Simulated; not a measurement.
Take CuI in the wurtzite structure (space group P6_3mc, No. 186; a = 4.187 Å, c = 6.898 Å) as the base. Axes: x lies along a and z along c of the hexagonal cell.

It is then changed as follows: the cell is stretched by 3.86 % along y with no lateral relaxation, atoms relaxed at fixed cell.

Levels (PAW): PBEsol (420 eV, no spin-orbit coupling); HSE06 (420 eV, no spin-orbit coupling).

The geometry is relaxed with PBEsol.

| Item | Result |
|---|---|
| PBEsol lowest conduction level above the VBM at special points | Γ 1.09 eV; Z 2.19 eV; S 2.38 eV |

Q: What does HSE06 give at this geometry for the lowest conduction level above the VBM at special points?

A: The lowest conduction level above the VBM at special points changes from Γ 1.09 eV; Z 2.19 eV; S 2.38 eV to Γ 2.70 eV; Z 3.76 eV; S 3.76 eV.

Single points use the geometry relaxed with PBEsol. The levels and masses belong to the bands next to the band gap. The cells carry an imposed strain or load. Whether these cells are dynamically stable was not tested. All final runs are without spin polarisation. This is not the structure that CuI has at room temperature and ambient pressure. Labels are those of the standard path for the cell's own space group.
